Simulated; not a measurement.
Starting geometry of a relaxation of a model of amorphous indium oxide (In20O30), as a machine-learned potential (CHGNet) left it. It is a model cell: composition and starting density were chosen by hand, and all elements were melted together.

```yaml
crystal:
  lattice:
    - [9.14345, 0.00000, 0.00000]
    - [0.00000, 9.14345, 0.00000]
    - [0.00000, 0.00000, 9.14345]
  atoms:
    - { symbol: In, position: [0.20583, 0.20923, 0.19700] }
    - { symbol: In, position: [0.93491, 0.91740, 0.05982] }
    - { symbol: In, position: [0.68911, 0.99931, 0.78515] }
    - { symbol: In, position: [0.62697, 0.63824, 0.92865] }
    - { symbol: In, position: [0.39913, 0.13188, 0.52877] }
    - { symbol: In, position: [0.69183, 0.40524, 0.59774] }
    - { symbol: In, position: [0.83781, 0.91412, 0.44289] }
    - { symbol: In, position: [0.45146, 0.75686, 0.61364] }
    - { symbol: In, position: [0.20337, 0.85679, 0.35866] }
    - { symbol: In, position: [0.07148, 0.09735, 0.62645] }
    - { symbol: In, position: [0.02467, 0.69997, 0.75225] }
    - { symbol: In, position: [0.90525, 0.57169, 0.32380] }
    - { symbol: In, position: [0.84619, 0.22968, 0.27261] }
    - { symbol: In, position: [0.53595, 0.91041, 0.19476] }
    - { symbol: In, position: [0.89712, 0.32316, 0.91540] }
    - { symbol: In, position: [0.48724, 0.52913, 0.30625] }
    - { symbol: In, position: [0.26600, 0.42214, 0.83021] }
    - { symbol: In, position: [0.51898, 0.27140, 0.03920] }
    - { symbol: In, position: [0.31283, 0.96821, 0.91569] }
    - { symbol: In, position: [0.16798, 0.48593, 0.49518] }
    - { symbol: O, position: [0.28569, 0.00791, 0.69141] }
    - { symbol: O, position: [0.45912, 0.47252, 0.94184] }
    - { symbol: O, position: [0.74939, 0.47689, 0.80390] }
    - { symbol: O, position: [0.28783, 0.21836, 0.97305] }
    - { symbol: O, position: [0.58890, 0.19311, 0.64077] }
    - { symbol: O, position: [0.89888, 0.12330, 0.79935] }
    - { symbol: O, position: [0.97831, 0.78479, 0.26299] }
    - { symbol: O, position: [0.68319, 0.86223, 0.60131] }
    - { symbol: O, position: [0.31127, 0.94980, 0.15215] }
    - { symbol: O, position: [0.80448, 0.80339, 0.90159] }
    - { symbol: O, position: [0.99725, 0.13797, 0.11194] }
    - { symbol: O, position: [0.74192, 0.31814, 0.08349] }
    - { symbol: O, position: [0.10427, 0.85064, 0.91522] }
    - { symbol: O, position: [0.52228, 0.55199, 0.53398] }
    - { symbol: O, position: [0.43573, 0.90269, 0.42660] }
    - { symbol: O, position: [0.27197, 0.63161, 0.34547] }
    - { symbol: O, position: [0.22546, 0.29968, 0.62560] }
    - { symbol: O, position: [0.72801, 0.42444, 0.36551] }
    - { symbol: O, position: [0.55667, 0.04887, 0.98012] }
    - { symbol: O, position: [0.48544, 0.80409, 0.83594] }
    - { symbol: O, position: [0.20019, 0.09471, 0.40217] }
    - { symbol: O, position: [0.59019, 0.68356, 0.16439] }
    - { symbol: O, position: [0.05493, 0.48784, 0.89176] }
    - { symbol: O, position: [0.88772, 0.14047, 0.47991] }
    - { symbol: O, position: [0.03846, 0.86680, 0.55779] }
    - { symbol: O, position: [0.05130, 0.38938, 0.29538] }
    - { symbol: O, position: [0.94877, 0.56253, 0.55445] }
    - { symbol: O, position: [0.75026, 0.98951, 0.23523] }
    - { symbol: O, position: [0.42150, 0.30638, 0.25954] }
    - { symbol: O, position: [0.24437, 0.61759, 0.68050] }
```

Level of theory: PBE, scalar-relativistic without spin-orbit coupling (plane waves to 420 eV, PAW). Sampling: the zone centre alone; Fermi-Dirac width 0.02 eV; no spin polarisation. The cell may change its volume and shape.

Bonds are counted up to In-In 3.12 Å, In-O 2.74 Å, O-O 1.58 Å. Two cations that share two anions don't count as bonded, nor two that share one unless they lie closer than In-In 3.04 Å.

Problem. What does the relaxation do?

Solution. The energy falls by 27 meV/atom in 10 steps, and the largest force component goes from 0.31 to 0.012 eV/Å. Self-consistency was reached. The volume changes by -6.4 %, to 715.3 Å³ (the energy change holds a step of up to some meV/atom where a fresh plane-wave basis is taken at the new cell). Stress components of up to 0.1 GPa stay. Mean coordination at one set of cut-offs (metal atoms count anions alone where O, N, F or Cl are present): In 5.25 to 5.40, O 3.50 to 3.60.

Problem. How do the atoms move (Å, apart from the cell's own change and a common shift)?

Solution. 
```
atom     dx     dy     dz
----  -----  -----  -----
O22   -0.14   0.17   0.22
O23   -0.16  -0.18   0.06
O28    0.01  -0.24  -0.03
O34   -0.14  -0.16   0.08
O21    0.05  -0.14  -0.09
O32   -0.03   0.14   0.08
O31    0.03   0.12  -0.11
O49    0.07  -0.11   0.09
In3   -0.07  -0.05  -0.12
O42    0.14   0.04   0.02
O47   -0.04  -0.12   0.06
O38    0.04   0.13  -0.02
In2   -0.06   0.07  -0.10
In12   0.12   0.05   0.02
O26   -0.02  -0.13   0.03
In5    0.02   0.05  -0.12
O44   -0.10   0.06   0.07
In16   0.11  -0.03   0.03
O39    0.11   0.03  -0.01
O35    0.05   0.04  -0.09
In17   0.01   0.09   0.06
O30    0.05  -0.07  -0.06
In11  -0.09   0.02   0.05
O27    0.02   0.10  -0.02
O37   -0.03  -0.04   0.09
In18   0.05   0.06  -0.06
O43   -0.06   0.04   0.07
O24    0.06   0.02  -0.06
In20   0.01  -0.05   0.07
O50   -0.04   0.07   0.02
In14   0.02   0.06  -0.04
O48    0.01   0.08  -0.01
O45   -0.05  -0.05   0.00
In8   -0.07   0.01  -0.01
O36    0.05  -0.05  -0.01
O41   -0.06   0.03   0.00
O46    0.06  -0.02   0.02
O25   -0.06  -0.03  -0.01
In15  -0.01  -0.06   0.02
In6    0.06  -0.02  -0.01
In1    0.01   0.05  -0.03
O29   -0.01   0.04  -0.04
O40    0.04   0.04  -0.02
In9    0.02  -0.01  -0.05
O33    0.03  -0.02   0.03
In19   0.00  -0.01  -0.04
In10  -0.02  -0.04  -0.02
In7   -0.02  -0.01  -0.03
In13  -0.01   0.03   0.00
In4    0.01   0.01   0.02
```
